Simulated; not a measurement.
```yaml
crystal:
  lattice:
    - [3.21633, 0.00000, 0.00000]
    - [0.00000, 4.54853, 0.00000]
    - [0.00000, 0.00000, 23.44553]
  atoms:
    - { symbol: B, position: [0.00000, 0.94537, 0.99317] }
    - { symbol: As, position: [0.50000, 0.20644, 0.00507] }
    - { symbol: B, position: [0.50000, 0.44200, 0.07809] }
    - { symbol: As, position: [0.00000, 0.70399, 0.07336] }
    - { symbol: B, position: [0.00000, 0.94198, 0.14911] }
    - { symbol: As, position: [0.50000, 0.20220, 0.15085] }
    - { symbol: B, position: [0.50000, 0.44062, 0.22421] }
    - { symbol: As, position: [0.00000, 0.70145, 0.22421] }
    - { symbol: B, position: [0.00000, 0.94198, 0.29932] }
    - { symbol: As, position: [0.50000, 0.20220, 0.29757] }
    - { symbol: B, position: [0.50000, 0.44200, 0.37033] }
    - { symbol: As, position: [0.00000, 0.70399, 0.37507] }
    - { symbol: B, position: [0.00000, 0.94537, 0.45526] }
    - { symbol: As, position: [0.50000, 0.20644, 0.44335] }
    - { symbol: Ga, position: [0.50000, 0.54904, 0.52006] }
    - { symbol: N, position: [0.00000, 0.79904, 0.51544] }
    - { symbol: Ga, position: [0.00000, 0.05378, 0.58579] }
    - { symbol: N, position: [0.50000, 0.30168, 0.58830] }
    - { symbol: Ga, position: [0.50000, 0.55310, 0.65617] }
    - { symbol: N, position: [0.00000, 0.80303, 0.65481] }
    - { symbol: Ga, position: [0.00000, 0.05245, 0.72421] }
    - { symbol: N, position: [0.50000, 0.30217, 0.72421] }
    - { symbol: Ga, position: [0.50000, 0.55310, 0.79225] }
    - { symbol: N, position: [0.00000, 0.80303, 0.79361] }
    - { symbol: Ga, position: [0.00000, 0.05378, 0.86263] }
    - { symbol: N, position: [0.50000, 0.30168, 0.86013] }
    - { symbol: Ga, position: [0.50000, 0.54904, 0.92836] }
    - { symbol: N, position: [0.00000, 0.79904, 0.93298] }
```

Method: PBE (plane waves to 420 eV, PAW). Scalar-relativistic, without spin–orbit coupling; PBE gaps are too small against experiment. Its k-point mesh 7×5×1, Fermi–Dirac width 0.01 eV.

Task: This cell holds two materials in layers. Name them, and give its gap.

Result: A (110) superlattice of 7 layers of BAs and 7 of GaN (both in the zinc blende type), in-plane lattice that of GaN; the cell holds B7As7Ga7N7 (GaN held in this type, which need not be the stable form).
```
Property                                                                                Value
----------------------------------------------------------------------  ---------------------
strain of bulk BAs held on this lattice, in plane and along the normal  -5.42 %, then +2.14 %
PBE gap of the superlattice over the mesh and listed points off it              under 0.05 eV
```
